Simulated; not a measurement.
Sr, point defects

The parent structure is a 12-atom supercell of Sr in the fcc (Cu type) structure (space group Fm-3m, No. 225; a = 6.0289 Å) at its relaxed geometry.

One neutral defect a cell, atoms relaxed at fixed cell.

Level of theory: PBE, no spin-orbit coupling.

```csv
change,pressure,largest displacement of a host atom from its site in the perfect cell
perfect supercell,0.0 GPa,–
"Lu on a Sr site, symmetric start",-0.6 GPa,0.12 Å
Eu on a Sr site (arrangement B),-0.2 GPa,0.03 Å
Zr on a Sr site,-1.1 GPa,0.25 Å
"Eu on a Sr site, symmetric start (arrangement A)",-0.2 GPa,0.01 Å
```

The magnetic state is the one reached from the starting moments; the real material's order can differ, and small cells can't hold many antiferromagnetic ones. The state of the 4f shell was not checked for lower solutions. The cell is small, so the values are those of an ordered compound at a high defect concentration; dilute-limit values will differ. Defects with a symmetric start kept the site's symmetry and may sit on a saddle; the others started slightly shaken. Spin-polarised in the final run: Eu on a Sr site; the other runs are not.
